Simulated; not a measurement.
**Pulling apart bcc V on a (210) plane**

A periodic column of 18 atoms of bcc V on a (210) plane, 12.1 Å high with a cross-section of 20.09 Å², is opened rigidly by δ between two planes (V and V) that lie 0.67 Å apart in the crystal; no atom relaxes. E is the energy per area over the closed crystal. It reaches 5.27 J/m² at δ = 3.5 Å and 5.466 J/m² at 7 Å, which is taken as W, the work of separation into unrelaxed faces. Rose's binding relation, made for metals, has E = W·[1 - (1 + t)·exp(-t)] with t = δ/λ, so each row gives a t, and t should be a line through zero in δ. At large t a small error in W moves t much: 1 % in W is about 0.05 at t = 3. Computed with PBE (plane waves to 420 eV, PAW). All rows share a 14×6×4 k mesh and Fermi-Dirac smearing of 0.1 eV (energies taken to zero smearing), without spin polarisation or spin-orbit coupling.

| δ (Å) | t | E (J/m²) |
|---|---|---|
| 0.30 | 0.40 | 0.330 |
| 0.45 | 0.61 | 0.685 |
| 0.60 | 0.83 | 1.107 |
| 0.80 | 1.13 | 1.707 |
| 1.00 | 1.43 | 2.288 |
| 1.70 | ? | ? |

Fit t of the 5 rows that show it with a straight line. With u = δ - 0.63, the rows have u = -0.33000, -0.18000, -0.03000, 0.17000, 0.37000. Means: u 0, t 0.880. About the means, the sum of products is 0.45450 and the sum of squares of u is 0.30800; the slope is their ratio. Least squares gives t = 0.880 + 1.476·u. Residuals (row less fit): 0.007, -0.004, -0.006, -0.001, 0.004; standard error 0.006 (degrees of freedom: 3). The slope gives λ = 0.68 Å, and the line's value at δ = 0 is -0.05, where the relation has zero. The relation's largest opening stress is W/(e·λ) = 5.466/(2.718 × 0.68) × 10 = 30 GPa; the steepest step between computed openings has 30 GPa.

**Question.** What does the fit predict for t at δ = 1.70, and how far is the calculated value from it?

**Answer.** u = 1.07000, so t = 0.880 + 1.476 × 1.07000 = 2.459. The calculation gives 2.43, 0.029 below the prediction (1.4 % of the range of t in the table). The row lies outside the fitted rows, so this is an extrapolation.

 Openings of 0.15, 1.3, 2.2 and 2.8 Å were run too and aren't shown. Only series are tabulated where E rises all the way to W of 0.6 J/m² or more and the shown t lie near a line through zero, so the table doesn't show how often the relation holds.

In energy, the predicted t means E = 5.466 × [1 - (1 + 2.46)·exp(-2.46)] = 3.85 J/m², against 3.82 J/m² from the run.

Each row is one calculation, so residuals can be the form's limits or numerical noise.
